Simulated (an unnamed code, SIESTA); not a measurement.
An unnamed-code input for a self-consistent single point of a (001) slab of Bi (cut from a parent of space group no. 166; 6 atoms in the cell) (DFT, PBE, plane waves, PAW files):

Unnamed-code input:
```yaml
crystal:
  lattice:
    - [4.481750, 0.000000, 0.000000]
    - [-2.240875, 3.881310, 0.000000]
    - [0.000000, 0.000000, 25.503800]
  atoms:
    - { symbol: Bi, position: [0.666667, 0.333333, 0.313679] }
    - { symbol: Bi, position: [0.000000, 0.000000, 0.376301] }
    - { symbol: Bi, position: [0.333333, 0.666667, 0.468687] }
    - { symbol: Bi, position: [0.666667, 0.333333, 0.531313] }
    - { symbol: Bi, position: [0.000000, 0.000000, 0.623699] }
    - { symbol: Bi, position: [0.333333, 0.666667, 0.686321] }
kpoints:
  mp_grid: { grid: [5, 5, 1] }
hamiltonian:
  xc: pbe
  pseudopotentials: { paw: { folder: ./paw }, kind: paw }
scf:
  occupations: { method: fermi_dirac, width: 0.1 }
output:
  forces: true
  eigenvalues: true
  stress: true
```

Q: Translate this input to SIESTA.

A: This is the input that was run; spellings and numerical settings could be chosen otherwise.

```
# files in the folder: Bi.psml (PseudoDojo PBE standard)
SystemName  Bi
SystemLabel bi

NumberOfAtoms                6
NumberOfSpecies              1
%block ChemicalSpeciesLabel
  1 83 Bi
%endblock ChemicalSpeciesLabel
LatticeConstant              1.0 Bohr
%block LatticeVectors
     8.469280059    0.000000000    0.000000000
    -4.234640030    7.334612905    0.000000000
     0.000000000    0.000000000   48.195197137
%endblock LatticeVectors
AtomicCoordinatesFormat      Bohr
%block AtomicCoordinatesAndAtomicSpecies
     4.234644264    2.444868523   15.117821243  1
     0.000000000    0.000000000   18.135900878  1
    -0.000004235    4.889744381   22.588462361  1
     4.234644264    2.444868523   25.606734777  1
     0.000000000    0.000000000   30.059296259  1
    -0.000004235    4.889744381   33.077375894  1
%endblock AtomicCoordinatesAndAtomicSpecies

XC.functional                GGA
XC.authors                   PBE
PAO.BasisSize                DZP
PAO.EnergyShift              0.005 Ry
MeshCutoff                   350 Ry
%block kgrid.MonkhorstPack
    5   0   0  0.0
    0   5   0  0.0
    0   0   1  0.0
%endblock kgrid.MonkhorstPack
OccupationFunction           FD
ElectronicTemperature        1160.45 K

MaxSCFIterations             150
SCF.Mixer.Method             Pulay
SCF.Mixer.Weight             0.25
SCF.Mixer.History            6
SCF.DM.Tolerance             1.0E-04
Diag.ParallelOverK           true
WriteForces                  true
```

Basis settings and potentials, where a program has them, do not carry over. This input uses DFT, GGA PBE, numerical atomic orbitals DZP, PseudoDojo PBE standard norm-conserving potentials (rewritten from UPF to PSML).

The starting cell has typed, rounded lattice constants, without a prior relaxation at this level. The slab is cut from that crystal, and its faces are unrelaxed. Its lattice was rescaled in the plane by a random factor within 2.5 % of one.
